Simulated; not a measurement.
Take WS$_{2}$ (space group P6_3/mmc, No. 194; layered, stacked along the Cartesian z axis) as the base.

```xyz
6
Lattice="3.1147 0.0000 0.0000 -1.5574 2.6974 0.0000 0.0000 0.0000 11.7724" Properties=species:S:1:pos:R:3 pbc="T T T"
W      1.5574     0.8991     2.9431
W      0.0000     1.7983     8.8293
S      1.5574     0.8991    10.4014
S      0.0000     1.7983     4.5152
S      0.0000     1.7983     1.3709
S      1.5574     0.8991     7.2571
```

Cartesian axes are those of the cell as printed.

All numbers come from PBEsol-D3(BJ) (plane waves to 420 eV, PAW, no SOC).

Strains are applied to the cell and any free atomic positions relax; under biaxial strain the out-of-plane vector relaxes too.

One change was made to it. Results:

| quantity | base | after |
|---|---|---|
| band gap | 0.65 eV | 0.66 eV |
| hole mass | 0.96 mₑ along c, 0.46 mₑ across (at Γ) | 1.3 mₑ out of plane, 0.37 mₑ in plane (at Γ) |
| volume per atom | 16.48 Å³ | 17.16 Å³ |

Q: Which of these changes matches the shifts?
(A) biaxial strain +1.80 %, plane normal [001], relaxed out of plane
(B) biaxial strain +1.20 %, plane normal [001], relaxed out of plane
(C) biaxial strain +2.40 %, plane normal [001], relaxed out of plane
(D) biaxial strain +0.60 %, plane normal [001], relaxed out of plane

A: C, biaxial strain +2.40 %, plane normal [001], relaxed out of plane. For comparison, the hole mass in the other runs: biaxial strain +1.20 %, plane normal [001], relaxed out of plane gives 1.1 mₑ out of plane, 0.41 mₑ in plane (at Γ); biaxial strain +0.60 %, plane normal [001], relaxed out of plane gives 1.0 mₑ out of plane, 0.43 mₑ in plane (at Γ); biaxial strain +1.80 %, plane normal [001], relaxed out of plane gives 1.2 mₑ out of plane, 0.39 mₑ in plane (at Γ).

With W present, leaving out spin-orbit coupling can change the band edges. Effective masses come from finite differences of ±0.01 Å⁻¹. No phonon test of stability was made.

The program is a first-principles code.
